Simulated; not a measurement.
ZrS2 under load (space group P-3m1), r2SCAN+D4 with spin-orbit coupling, rigid bands run with an electronic-structure code. Condition of this run: hydrostatic pressure 5 GPa (the target of the relaxation). Band gap 0.72 eV, N_c = 6.45e19 cm⁻³ and N_v = 2.04e19 cm⁻³ at 300 K, conductivity masses along x (a = (3.61, 0.00, 0.00) Å; b = (-1.80, 3.12, 0.00) Å; c = (0.00, 0.00, 5.51) Å) of 0.508 mₑ (electrons) and 1.55 mₑ (holes). Take k_BT = 0.02585 eV.

**Question.** A film of it is 2 nm thick, with its normal along the direction named. Estimate the confinement energies in an infinite well.

**Answer.** ħ²π²/(2m t²) = 0.376 eV·nm²/(m/mₑ × t²) gives 185 meV for electrons and 60.6 meV for holes, so the gap would widen to about 0.97 eV. Finite barriers and nonparabolic bands lower this, and with several valleys or bands the heaviest mass along the normal sets the lowest level, not this average.

**Question.** What thermal injection velocity √(2k_BT/πm) limits a ballistic channel along the direction named?

**Answer.** 7.55e6 cm/s for electrons and 4.32e6 cm/s for holes, a ratio of √(m_h/m_e) = 1.75, for dilute carriers.

**Question.** What built-in voltage has an abrupt junction with N_A = 1e17 and N_D = 1e18 cm⁻³, all dopants ionised?

**Answer.** V_bi = E_g/e − (k_BT/e) ln(N_c N_v/(N_A N_D)) = 0.72 − 0.02585 × 9.48 = 0.47 V, for the computed gap.

Rigid bands with the computed gap; masses take one relaxation time for all states. Geometry: cell and atoms relaxed with r2SCAN+D4.

Computed structure with no diffraction record at hand here (it may be known, metastable or hypothetical): ZrS2 under load (space group P-3m1).
